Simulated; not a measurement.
Base system: Mg$_{2}$Sn (space group Fm-3m, No. 225; a = 6.818 Å; relaxed with 0.1 eV smearing). Axes: x, y, z lie along the cube axes.

The values are results of DFT with PBE, PAW potentials and a 420 eV plane-wave cutoff, no spin-orbit coupling, earlier PAW set, not measurements.

Strains are applied to the cell and any free atomic positions relax; under biaxial strain the out-of-plane vector relaxes too.

One change was made to it. Results:

| quantity | base | after |
|---|---|---|
| pressure (mean of the normal stresses, compression positive) | 0.0 GPa | 1.4 GPa |
| shortest interatomic distance | 2.952 Å | 2.922 Å |

Which change produced these results?
A) biaxial strain +3.27 %, plane normal [111], relaxed out of plane
B) uniaxial strain ε_xx = +1.58 %
C) biaxial strain −2.47 %, plane normal [001], relaxed out of plane
D) biaxial strain −1.38 %, plane normal [001], relaxed out of plane

C, biaxial strain −2.47 %, plane normal [001], relaxed out of plane. For comparison, the pressure in the other runs: uniaxial strain ε_xx = +1.58 % gives -0.6 GPa; biaxial strain −1.38 %, plane normal [001], relaxed out of plane gives 0.7 GPa; biaxial strain +3.27 %, plane normal [111], relaxed out of plane gives -1.7 GPa.

Whether these cells are dynamically stable was not tested.
